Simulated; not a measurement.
# PtS2: energy against strain

PtS2 (1T layered, P-3m1, 17.264 Å³/atom at rest, c along z) under a strain ε along c (axis z), the other axes held. PBE-D3(BJ) in a plane-wave DFT program (PAW, default set), 420 eV, 15×15×10 Γ-centred mesh, Fermi-Dirac smearing 0.05 eV; ions are relaxed within the symmetry of each cell.

Here s stands for strain and y for E less E0.

| strain (%) | E less E0 (meV/atom) |
|---|---|
| -1.50 | 0.58 |
| -1.00 | 0.27 |
| -0.50 | 0.08 |
| 0.00 | 0.00 |
| 0.50 | 0.03 |
| 1.00 | 0.16 |
| 1.50 | 0.38 |
| 3.00 | ? |

The 7 complete rows are fitted with a parabola, y against s. Least squares gives y = 0.001 - 0.0621·s + 0.2129·s². Residuals (row less fit): 0.007, -0.006, -0.005, -0.001, 0.007, 0.008, -0.007; standard error 0.008 (degrees of freedom: 4). Twice the quadratic coefficient over the volume, 2 × 0.2129 meV × 10⁴ × 0.1602 / 17.264 Å³, is the elastic constant C33 = 40 ± 0.7 GPa.

Predict the withheld y at s = 3.00 from the fit, and compare with the calculation.

y = 0.001 - 0.0621 × 3.0 + 0.2129 × 3.0² = 1.731 meV/atom. The calculation gives 1.54 meV/atom, 0.191 meV/atom below the prediction (12.4 % of the range of y in the table). The row lies outside the fitted rows, so this is an extrapolation. From the scatter of the fitted rows alone, a prediction at this place has a standard error of 0.032 meV/atom, so the miss is 6.0 times that.

One order more, fitted to all 13 runs of the series, follows each within 0.01, so the miss is the next term of a smooth law. This level leaves no gap over 0.05 eV at strain -1.50, -1.00, -0.50, 0.00, 0.50, where the mesh may be coarse. Rows are the converged runs of the series near zero and its far end; series whose fitted rows scatter by over a few per cent of the range, as at a crossing or softening among them, aren't shown in this form. Most that stay on the fit to the last digits aren't either.
